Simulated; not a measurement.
zinc blende CdSe, (001) cell, strained to CdTe +3.0% (CdSe held in this type, which need not be the stable form; held in plane at the lattice of CdTe strained by +3 %): strain +10.02 and +10.02 % in plane, -15.28 % along the normal after relaxing.

```xyz
4
Lattice="4.8202 0.0000 0.0000 0.0000 4.8202 0.0000 0.0000 0.0000 5.2495" Properties=species:S:1:pos:R:3 pbc="T T T"
Cd     0.0000     0.0000     0.0000
Se     2.4101     0.0000     1.3124
Cd     2.4101     2.4101     2.6247
Se     0.0000     2.4101     3.9371
```

Levels used, each named beside its values: PBE (plane waves to 420 eV, PAW); r2SCAN (plane waves to 500 eV, PAW); PBE with spin-orbit coupling (plane waves to 420 eV, PAW); HSE06 (plane waves to 420 eV, PAW); HSE06 with spin-orbit coupling (plane waves to 420 eV, PAW). Geometries and values that name no level are of the first. Values not marked SOC have no spin–orbit coupling; PBE gaps are too small against experiment. Its k-point mesh 7×7×6, Fermi–Dirac width 0.01 eV. HSE06 ran on meshes of its own (4×4×4, 4×4×3); its edges and gaps are taken over the mesh and over extra points off it, mostly where PBE has its edges.

All levels ran on one geometry.

| level | mesh | gap (eV) | valence edge over the mean potential (eV) | conduction edge (eV) |
|---|---|---|---|---|
| PBE | 7×7×6 | under 0.05 | – | – |
| r2SCAN | 7×7×6 | 0.46 | 0.14 | 0.60 |
| HSE06 | 4×4×4 | [?] | [?] | [?] |
| PBE+SOC | 7×7×6 | under 0.05 | – | – |
| HSE06+SOC | 4×4×3 | [?] | [?] | [?] |

Some entries are withheld; supply them.


- HSE06, gap (eV): 0.85
- HSE06, valence edge over the mean potential (eV): -0.12
- HSE06, conduction edge (eV): 0.74
- HSE06+SOC, gap (eV): 0.80
- HSE06+SOC, valence edge over the mean potential (eV): -0.07
- HSE06+SOC, conduction edge (eV): 0.74
